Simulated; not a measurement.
Consider this model of amorphous Si₂₄O₅₀Ti.

```
TiO50Si24
1.0
   10.30971     0.06767     0.11881
    0.06767    10.65242    -0.25920
    0.11881    -0.25920    10.26699
Si O Ti
24 50 1
Cartesian
  4.44143   2.87184   8.38427
  1.78302   1.72592   8.82198
  5.52004   0.39988   7.03589
  6.96113   9.82952   9.47177
  2.93369   9.89183   7.01024
  9.73328   8.56323   8.49122
  6.35041   2.13676   4.78226
  5.86620   2.15069   0.59035
  8.18892   4.14633   5.77276
  4.28248   4.02671   4.15746
  0.25795   9.48813   5.56415
  4.22852   1.40678   2.83104
  2.44990   8.31598   9.49033
  0.81000   7.33991   3.44479
 10.03983   5.94332   7.08124
  6.16397   5.08211   1.84647
  6.23427   5.16805   7.91621
 10.18696   0.89382   3.81377
  5.28106   7.12674   9.91248
  0.35108   2.61811   6.15380
  9.16246   5.74195   1.87693
  8.88709   4.53445   9.43499
  1.88436   5.29473   5.36438
  2.26473   9.77520   2.10455
  9.03908   5.97815   0.26376
  1.97327   8.28387   2.75148
  7.35366   4.59256   8.94317
  8.49789   9.22537   9.34922
  5.83852   6.66785   8.42344
  9.98945   4.78384   8.25147
  0.20437   8.06224   4.77670
  9.26929   5.40886   5.69337
  5.98131   8.63488  10.10088
  0.92018   0.03695   2.73559
  3.46964  -0.03626   3.00184
  9.01238   3.05626  10.14587
  1.42321   5.91216   3.92600
 10.06043   4.35785   2.06565
  5.07382   4.95484   3.06078
  2.42460   9.63862   0.48172
  2.53704   0.32612   8.46054
  6.58644   0.95242   5.90413
  6.81985   0.79789   0.42538
  4.45619   1.64435   1.24080
  7.62159   3.18258   4.54213
  5.61439   6.22714   0.76540
  1.33086   3.87247   5.88552
  6.92293   4.92951   6.45751
  0.79053   1.90366   7.53907
  4.41776   9.99481   6.30772
  3.47054   2.77129   3.40771
  3.46895   5.06008   5.11890
  9.98655   9.55815   7.20753
  7.62055   5.58734   2.43758
  3.61901   7.20378   9.96136
  5.21361   3.21701   5.21018
  4.57585   1.71310   7.27028
  5.75867   1.35131   3.46803
  1.28804   6.26094   6.57192
  1.84477   9.90875   5.77631
  6.41822   3.51304   1.34924
  9.91096   7.03638   2.52393
  9.23469   7.18352   7.76090
  0.78310   8.16073   9.27537
  0.58340   1.88479   4.71052
  2.90622   2.91566   8.91345
  4.81787   4.37228   7.92347
  9.65218  10.49941   4.68178
  2.95125   8.55468   7.94537
  9.06994   2.99174   6.54074
  0.93330   1.97453   0.02657
  5.60560   2.42548   9.40101
  9.29114   1.64957   2.66033
  6.40903  10.35276   8.00720
  9.91673   2.72304   1.25101
```

Methods: PBE, scalar-relativistic without spin-orbit coupling; r2SCAN, scalar-relativistic without spin-orbit coupling; HSE06, scalar-relativistic without spin-orbit coupling. Neutral PBE cell, which sets geometry, pressure and energy: sampling: a 2×2×2 Γ-centred mesh; Fermi-Dirac width 0.02 eV; no spin polarisation. Exact exchange is cut at the faces of this 10 Å cell, which leaves hybrid gaps a finite-size error.

It comes from a melt-quench run on a machine-learned potential (CHGNet), relaxed afterwards by DFT. O atoms were pushed apart during the dynamics, to hinder bonds among them. The hot cell started wider than the set density and was brought back towards it in steps. It is the lowest in DFT energy of 2 quenches. It is a model cell: composition and starting density were chosen by hand, and all elements were melted together. No dispersion term was used. The simulated quench is rapid and tends to freeze in more defects than a deposited or slowly cooled glass has. Values belong to this one cell and scatter from quench to quench. The volume was held where the preparation left it and the shape relaxed.

Question: Give the pressure, the energy against reference phases and the spacing of the highest filled and lowest empty levels.

Answer: 
| Quantity | Result |
|---|---|
| Pressure on a 2×2×2 Γ-centred mesh | -0.86 GPa |
| Largest force and stress component on that mesh (the relaxation ran on the zone centre alone) | 0.02 eV/Å and 0.9 GPa |
| Energy relative to alpha cristobalite + anatase TiO2 (lowest mix at this level among the phases computed, not always the ambient ones) | 0.136 eV/atom |
| Gap between localised states on a 2×2×2 Γ-centred mesh (PBE) | 3.54 eV |
| Gap between localised states at the zone centre (PBE) | 3.53 eV |
| Gap between localised states at the zone centre (r2SCAN) | 3.95 eV |
| Gap between localised states at the zone centre (HSE06) | 5.33 eV |
| Distance between the nearest levels spread over more than a fifth of the atoms or a third of the atoms of their main element (six at least) (PBE, zone centre) | 5.16 eV |

Question: At PBE and the zone centre, how localised are the states just below and above the Fermi level (participation number: the atoms over which a state spreads)?

Answer: The highest filled state is spread over 12.8 atoms' worth, largest on O45, with weights by element (charge in smoothed Voronoi cells) O 0.96, Si 0.03, Ti 0.00. The lowest empty state is spread over 1.7 atoms' worth, largest on Ti75, with weights by element (charge in smoothed Voronoi cells) Ti 0.76, O 0.22, Si 0.03.

At PBE the levels at both edges of the gap are localised (band-tail or defect states), and the nearest spread-out levels lie 5.2 eV apart at the zone centre.

Cut-offs for bonds: Si-Si 2.60 Å, Si-O 1.90 Å, Si-Ti 2.78 Å, O-O 1.58 Å, O-Ti 2.49 Å, Ti-Ti 3.12 Å. Two cations that share two anions don't count as bonded, nor two that share one unless they lie closer than Si-Si 2.38 Å, Si-Ti 2.71 Å, Ti-Ti 3.04 Å.

Added carriers, by PBE, scalar-relativistic without spin-orbit coupling run with an electronic-structure code on the zone centre alone. Charged cells keep the cell fixed and stand in a uniform background, with no image correction, at a width of 0.01 eV; where the count is odd the moment is locked at 1 μB, unless the neutral cell bore moments. Each starts from the undistorted neutral geometry alone. PBE's self-interaction favours spread-out carriers, so it can miss traps that a hybrid finds.

Question: What happens at PBE when the cell takes an extra electron and the atoms relax?

Answer: Relaxation lowers the charged cell by 0.48 eV. The largest moves are O71 0.21 Å, O38 0.20 Å, O73 0.16 Å, O54 0.14 Å. The level that holds the added charge spreads over 1.8 atoms' worth, most on Ti75 (weight 0.74): a localised (trapped) carrier, which neighbours of that atom can share. No bond crosses its cut-off with a change of over 0.15 Å (metal-metal contacts aside). Made neutral again at that geometry, the cell lies +0.66 eV from the neutral start.

Question: What happens at PBE when the cell takes a hole and the atoms relax?

Answer: Relaxation lowers the charged cell by 0.06 eV. The largest moves are O30 0.06 Å, O65 0.04 Å, Si9 0.04 Å, Si7 0.04 Å. The level that was emptied spreads over 18.5 atoms' worth, most on O45 (weight 0.11): a carrier spread over the cell. No bond crosses its cut-off with a change of over 0.15 Å (metal-metal contacts aside). Made neutral again at that geometry, the cell lies +0.09 eV from the neutral start.
